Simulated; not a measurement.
The numbers are results of PBE-D3(BJ) (plane waves to 420 eV, PAW), not measurements. Barriers come from a climbing-image nudged elastic band between relaxed ends, or a saddle search from its top (force threshold 0.05 eV/Å), without zero-point or thermal terms. Cells are small and meshes coarse, so shifts of a tenth of an eV or more with better settings are possible. Spin is allowed only where an open shell was expected (on metallic slabs mostly not); no spin-orbit coupling or Hubbard U; saddle order mostly unchecked; each end was relaxed from one prepared geometry.

Reference case. The slab is Si(100) 2x1 dimer surface, one row of 4 dimers, 5 layers, bottom layer H-capped and fixed, every top atom capped by H; cell 7.7 x 15.3 Å; two neighbouring H replaced by OH; the lower dihydride is canted and the layers over it are shifted sideways by a few tenths of an Å, alike in all states. Consider this step: H2O attacks the fragment of TMI (twice exchanged) and alkane forms, starting from the surface left by an earlier step (the surface fragment of TMI exchanges a second ligand with a neighbouring O-H group), after CH4 has left. Result: barrier 1.38 eV, reaction energy +0.25 eV, adsorption energy -0.72 eV.

Problem. Now the surface is Si(111) 1x1 surface, 6 top atoms, 3 bilayers, bottom bilayer H-capped and fixed, every top atom capped by H; cell 11.5 x 6.6 Å; one H replaced by OH: H2O attacks the fragment of TMA (twice exchanged) and alkane forms, starting from the surface left by an earlier step (the surface fragment of TMA exchanges a second ligand with a neighbouring Si-H group), after CH4 has left. How do the barrier and the reaction energy move against the reference?

Solution. The barrier falls by 0.50 eV and the reaction energy drops by 0.60 eV, from endothermic to exothermic: barrier 0.88 eV, reaction energy -0.34 eV.

Problem. Now the surface is Si(111) 1x1 surface, 6 top atoms, 3 bilayers, bottom bilayer H-capped and fixed, every top atom capped by H; cell 11.5 x 6.6 Å; two neighbouring H replaced by OH: H2O attacks the fragment of TMA (twice exchanged) and alkane forms, starting from the surface left by an earlier step (the surface fragment of TMA exchanges a second ligand with a neighbouring O-H group), after CH4 has left. How do the barrier and the reaction energy move against the reference?

Solution. The barrier falls by 0.50 eV and the reaction energy drops by 0.57 eV: barrier 0.89 eV, reaction energy -0.31 eV, adsorption energy -1.08 eV.

Here TMA is trimethylaluminium monomer, Al(CH3)3; TMI is trimethylindium. Both the surface and the metal (In to Al) differ from the reference case, so the shifts can't be put down to the surface alone.
